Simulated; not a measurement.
# Relaxation of the atoms of a (001) slab of TiPt3 (cut from a parent of space group no. 221; 8 atoms in the cell) at several settings

```yaml
crystal:
  lattice:
    - [3.92453, 0.00000, 0.00000]
    - [0.00000, 3.92453, 0.00000]
    - [0.00000, 0.00000, 21.88680]
  atoms:
    - { symbol: Ti, position: [0.00064, 0.00790, 0.45527] }
    - { symbol: Ti, position: [0.99262, 0.99658, 0.63395] }
    - { symbol: Pt, position: [0.49255, 0.49524, 0.45599] }
    - { symbol: Pt, position: [0.99806, 0.48864, 0.36633] }
    - { symbol: Pt, position: [0.50950, 0.00426, 0.36454] }
    - { symbol: Pt, position: [0.50402, 0.50054, 0.63383] }
    - { symbol: Pt, position: [0.00619, 0.50244, 0.54605] }
    - { symbol: Pt, position: [0.49643, 0.00439, 0.54405] }
```

Base: PBE, PAW files run with an electronic-structure code. Its settings: basis.ecutwfc = 30.9 Ry; kpoints.mp_grid.grid = 7 7 1; hamiltonian.xc = pbe; hamiltonian.pseudopotentials = {kind: paw} (the program's default PAW files); scf.occupations.method = methfessel_paxton; scf.occupations.width = 0.0073 Ry.

Each line gives the change from the base single point and the result:

- atoms moved at random; scf.convergence.dr2_threshold: default (1e-07 eV) → 0.001 eV; relax: default → atoms; relax.f_tol: default → 0.03 eV/Å: pressure averaged over the cell with its vacuum -0.88 GPa; largest force (vector length) 0.008 eV/Å; relaxation steps 6; free energy against the base single point -35.3 meV/atom.
- atoms moved at random; relax: default → atoms; relax.f_tol: default → 0.005 eV/Å: pressure averaged over the cell with its vacuum -0.86 GPa; largest force (vector length) 0.001 eV/Å; relaxation steps 7; free energy against the base single point -35.4 meV/atom.
- atoms moved at random; relax: default → atoms; relax.f_tol: default → 0.1 eV/Å: pressure averaged over the cell with its vacuum -0.85 GPa; largest force (vector length) 0.036 eV/Å; relaxation steps 5; free energy against the base single point -35.4 meV/atom.

The starting cell comes from a database of computed structures (which also holds hypothetical and non-ambient phases and stackings), without a prior relaxation at this level. The slab is cut from that crystal, and its atoms were displaced at random. In the base single point its faces are unrelaxed; the three other runs relax all atoms in the fixed cell. Spin polarisation is off. The two faces of this cut differ, and no dipole correction was used. In the base run, forces exceed 1 eV/Å.

Keys are those of the program.
